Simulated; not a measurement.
We look at the energy of one form of TaNO over another. The value is E(A) − E(B), in meV per atom.

A: TaNO (Imma), 6 atoms in the cell; this is a structure built by hand that this text hasn't matched to a measured one, k-point mesh 10×10×10 on the run's own vectors.
```xyz
6
Lattice="0.0000 -3.8346 0.0000 4.0791 0.0000 0.0000 -2.0396 1.9173 5.0545" Properties=species:S:1:pos:R:3 pbc="T T T"
Ta     2.0396    -2.8759     1.4151
Ta     0.0000     0.9586     3.6395
N      2.0396     0.9586     3.3910
O      2.0396    -0.9586     0.8298
N      0.0000    -2.8759     1.6635
O      0.0000    -0.9586     4.2247
```

B: TaNO (P2₁/c), 12 atoms in the cell, k-point mesh 8×8×8 on the run's own vectors.
```
TaNO
1.0
    5.00317     0.00000    -0.00698
    0.00000     5.06089     0.00000
   -0.87404     0.00000     5.14659
Ta N O
4 4 4
Cartesian
  0.84279   2.29856   3.68323
  3.28634   2.76233   1.45637
  2.84932   4.82901   4.02967
  1.27981   0.23188   1.10994
  1.36452   3.76551   5.03533
  2.76461   1.29538   0.10428
  2.32759   1.23506   2.67758
  1.80154   3.82583   2.46203
  0.00703   1.64511   1.78830
  4.12211   3.41578   3.35131
  4.55913   4.17556   0.77802
 -0.43000   0.88533   4.36159
```

Plane-wave PAW calculations with the program, its PAW set soft_1, cutoff 420 eV, 500 eV for r2SCAN. The structures are at rest with PBE; other levels are single points on them. HSE06 runs on coarser k-point meshes, mended by the PBE difference between the two meshes. Neutral cells; Fermi-Dirac smearing of at most 0.05 eV in the solids, energies taken to zero width. The lattices are those relaxed with PBE, so at other levels the solids can be strained, which adds to the spread. A dispersion term (D3(BJ), or D4 for r2SCAN) was computed beside these levels and is taken off wherever the name lacks it. Space groups of crystals are read within 0.01 Å. Static lattices, no vibrational contributions. Cells are local rest points, mostly with their start's symmetry. Spin-orbit coupling is left out.

### Question
Predict the value from r2SCAN.

### Answer
87 meV/atom for A less B, so TaNO (P2₁/c) (B) lies lower.

### Question
List the value at the remaining levels and say how far they part.

### Answer
```tsv
Functional	value (meV/atom)	less r2SCAN
HSE06	81	-6
```

The levels shown span 6 meV/atom, from HSE06 (81) to r2SCAN (87).
